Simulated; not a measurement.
Consider the following.

Host crystal: Ti3Al, a metal or without a clear band gap (PBE).

End structure of F on the 1x1 (0001) surface of Ti3Al (cut with top plane Al + 3 Ti), one in a 1x1 cell, started at the site 'top Ti':

```
CELL_PARAMETERS angstrom
      5.75552     0.00000     0.00000
     -2.87776     4.98443     0.00000
      0.00000     0.00000    26.00000
ATOMIC_POSITIONS crystal
  Al 0.66667 0.33333 0.36313
  Ti 0.17385 0.82615 0.36972
  Ti 0.17385 0.34770 0.36972
  Ti 0.65230 0.82615 0.36972
  Al 0.33333 0.66667 0.45711
  Ti 0.33793 0.16896 0.45293
  Ti 0.83104 0.66207 0.45293
  Ti 0.83104 0.16896 0.45293
  Al 0.66794 0.33397 0.54394
  Ti 0.16887 0.83287 0.54691
  Ti 0.16887 0.33601 0.54691
  Ti 0.66555 0.83278 0.54681
  Al 0.33497 0.66749 0.63220
  Ti 0.34527 0.17263 0.63121
  Ti 0.82900 0.65643 0.63129
  Ti 0.82900 0.17257 0.63129
  F  0.00162 0.00081 0.67848
```

Set-up: 17 atoms, 7.1 Å thick at the start under the adsorbate (thin: gaps and levels are the slab's own); mesh 6x6x1; 0.1 eV smearing; dipole correction on; 8 atoms held, the rest relaxed; held to the start's symmetry, so lower structures may exist; no spin, no spin-orbit, no U, no dispersion correction. At the end it is bonded to 3 Ti. In PBE it is, or lies within 0.03 eV of, the lowest of the starts that converged.

A negative adsorption energy means that the adsorbate is more stable on the surface than in its reference.

Q: Estimate the adsorption energy against ½ F2(g) that PBE returns for this input.

A: -5.46 eV

Q: What work function of the top face does PBE give?

A: 4.10 eV

Q: Predict the change of the work function from PBE.

A: -0.21 eV
